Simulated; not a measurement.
# How the band gap of AuI (P4₂/ncm, No. 138) moves with the method

No measured value is used here.

```
level (code)           value (eV)  cell (Å³/atom)
---------------------  ----------  --------------
LDA                 0.96           29.22
PBE                 2.09           38.78
PBE-D3(BJ)          1.32           31.41
r²SCAN+rVV10        1.61           31.92
HSE06               2.60           34.58
```

Computed values are for a static lattice. Levels without +SOC have no spin–orbit coupling; where heavier elements are present it shifts gaps, mostly down, and can invert bands.  LDA, PBE, PBE-D3(BJ), r²SCAN+rVV10, HSE06: the gap is read on the k mesh or supercell of the run alone and can be too large. Values are at the level's own relaxed cell; HSE06 at the r²SCAN cell. K meshes differ between the levels. The program's density-functional and Hartree–Fock values are scalar-relativistic unless marked +SOC, with PAW data made under PBE.

The program is a code for electronic structure.
